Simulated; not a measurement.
Formation energy of the localised charge states of Nb on the Hf site in metastable polar orthorhombic HfO2 (start: the Hf site; 96-site cell, 2×2×2 shifted sampling) against the Fermi level, O-rich (Δμ(Hf) = -10.30 eV, Δμ(Nb) = -9.27 eV, bounded by Nb2O5 (C2/c); only phases computed here count, gases as isolated molecules at 0 K). Level of theory: PBE, PAW (plane waves to 420 eV).

Charges with a result: +2, +1, 0, −1. Others weren't obtained, and one of them could lie lower, also by skipping a charge.

Details: 96-site cell; 2×2×2 shifted k-points; host gap 4.36 eV; charged states image-corrected; no spin–orbit coupling; finite-size errors of tenths of an eV; flagged in the runs: a host whose relaxation on this sampling wasn't shown to rest, a strain field that reaches the edge of the cell.

Left out: charge +2 (carrier in host band states).

```tsv
E_F − E_VBM (eV)	q = +1	q = 0	q = −1
0.00	-0.59	2.41	5.82
0.55	-0.04	2.41	5.27
1.09	0.50	2.41	4.72
1.64	1.05	2.41	4.18
2.18	1.60	2.41	3.63
2.73	2.14	2.41	3.09
3.27	2.69	2.41	2.54
3.82	3.23	2.41	2.00
4.36	3.78	2.41	1.45
```

Crossings of the lowest lines: (+1/0) at 3.00 eV; (0/−1) at 3.40 eV.
